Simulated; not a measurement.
We consider cubic perovskite PbTiO3 (cubic high-temperature phase), described by PBE-D3(BJ) (PAW).

Numerical settings: plane-wave cutoff 520 eV, 8×8×8 k mesh, Fermi–Dirac smearing 0.01 eV, no spin polarisation, scalar-relativistic PAW data made under PBE.

Cell (relaxed at this level):

```cif
data_O3PbTi
_chemical_formula_sum 'Ti1 Pb1 O3'
_space_group_name_H-M_alt 'Pm-3m'
_space_group_IT_number 221
_space_group_name_Hall '-P 4 2 3'
_cell_length_a 3.94031
_cell_length_b 3.94031
_cell_length_c 3.94031
_cell_angle_alpha 90.000
_cell_angle_beta 90.000
_cell_angle_gamma 90.000
loop_
_atom_site_label
_atom_site_type_symbol
_atom_site_symmetry_multiplicity
_atom_site_Wyckoff_symbol
_atom_site_fract_x
_atom_site_fract_y
_atom_site_fract_z
_atom_site_occupancy
Ti1 Ti 1 b 0.50000 0.50000 0.50000 1
Pb1 Pb 1 a 0.00000 0.00000 0.00000 1
O1 O 3 c 0.00000 0.50000 0.50000 1
```

Problem. Give the computed bulk modulus, band gap, Γ–Γ gap and pressure derivative B′ of the bulk modulus.

Solution. 
* **bulk modulus**: 181 GPa
* **band gap**: 1.63 eV
* **Γ–Γ gap**: 2.64 eV
* **pressure derivative B′ of the bulk modulus**: 4.5

Note: the relaxation could not lower the start's symmetry, so the cell can be a saddle point above a distorted one.

Spin–orbit coupling is not included; with these elements it can move the gap by several tenths of an eV or more.
